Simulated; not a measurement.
A structure of bismuthene on bismuthene (facing atoms over hollows or bridges; bismuthene a predicted or substrate-bound sheet, here free) off equilibrium:

```xyz
4
Lattice="4.2788 0.0000 0.0000 -2.1394 3.7055 0.0000 0.0000 0.0000 25.0300" Properties=species:S:1:pos:R:3 pbc="T T T"
Bi     0.0000     2.4703     9.0000
Bi     2.1394     1.2352    10.7400
Bi     1.4262     2.4703    14.2900
Bi    -0.7131     1.2352    16.0300
```

The numbers are results of PBE+D3(BJ) (plane waves to 420 eV, PAW), not measurements. Spin–orbit coupling is left out. Its k-point mesh 9×9×1, Fermi–Dirac width 0.01 eV. A dipole correction is on.

Q: What forces act on the atoms (eV/Å, in the order given)?

A: 
```tsv
atom	Fx	Fy	Fz
Bi1	0.015	-0.028	-0.033
Bi2	0.016	-0.018	0.137
Bi3	-0.016	0.018	-0.137
Bi4	-0.015	0.028	0.033
```
